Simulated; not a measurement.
Registries of ZrSe2 on InS (ZrSe2 octahedral (1T); the planes next to the gap being S below and Se above; InS a predicted or substrate-bound sheet, here free; layers strained to one cell); energies are over the lowest registry tried, which need not be among these:

A. parallel, shifted by (1/3,2/3); facing Se over the empty centres of the InS honeycomb, Zr over In
B. parallel, shifted by (2/3,1/3); facing Se over In, Zr over S
C. parallel, no shift; facing Se atop S
D. antiparallel, no shift; facing atoms over hollows or bridges

Values marked by level come from PBE+D3(BJ) (plane waves to 420 eV, PAW); PBE (plane waves to 420 eV, PAW); r2SCAN (plane waves to 500 eV, PAW). Geometries and values that name no level are of the first. Scalar-relativistic, without spin–orbit coupling; PBE gaps are too small against experiment. A dipole correction is on.

Q: Order them by energy over the lowest registry, lowest first.

A: A (0.0 meV/Å²), D (0.7 meV/Å²), B (1.8 meV/Å²), C (7.4 meV/Å²)
